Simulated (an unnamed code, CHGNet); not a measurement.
# NiAs-type CoSb: equilibrium volume per atom by level of theory

No measured value is used here.

```json
[
 {"level (code)": "CHGNet 0.3.0", "value (Å³/atom)": "17.39"},
 {"level (code)": "LDA (unnamed code)", "value (Å³/atom)": "15.79"},
 {"level (code)": "PBE (unnamed code)", "value (Å³/atom)": "16.93"},
 {"level (code)": "PBE+SOC (unnamed code)", "value (Å³/atom)": "16.94"},
 {"level (code)": "PBEsol (unnamed code)", "value (Å³/atom)": "16.21"},
 {"level (code)": "PBEsol+SOC (unnamed code)", "value (Å³/atom)": "16.22"},
 {"level (code)": "revPBE (unnamed code)", "value (Å³/atom)": "17.22"},
 {"level (code)": "RPBE (unnamed code)", "value (Å³/atom)": "17.33"},
 {"level (code)": "PBE-D3(BJ) (unnamed code)", "value (Å³/atom)": "16.32"},
 {"level (code)": "rVV10 (unnamed code)", "value (Å³/atom)": "17.41"},
 {"level (code)": "r²SCAN (unnamed code)", "value (Å³/atom)": "16.53"},
 {"level (code)": "r²SCAN-D4 (unnamed code)", "value (Å³/atom)": "16.35"}
]
```

The crystal itself was run without spin with LDA, PBE, PBEsol, revPBE, RPBE, PBE-D3(BJ), rVV10, r²SCAN, r²SCAN-D4; a magnetic state was not tried in these runs. Cutoffs differ between the levels. The unnamed code's density-functional and Hartree–Fock values are scalar-relativistic unless marked +SOC, with PAW data made under PBE.

Machine-learned potentials (CHGNet 0.3.0) are trained on DFT data: a solid inside that data is no test of them.

The unnamed code is a first-principles code.
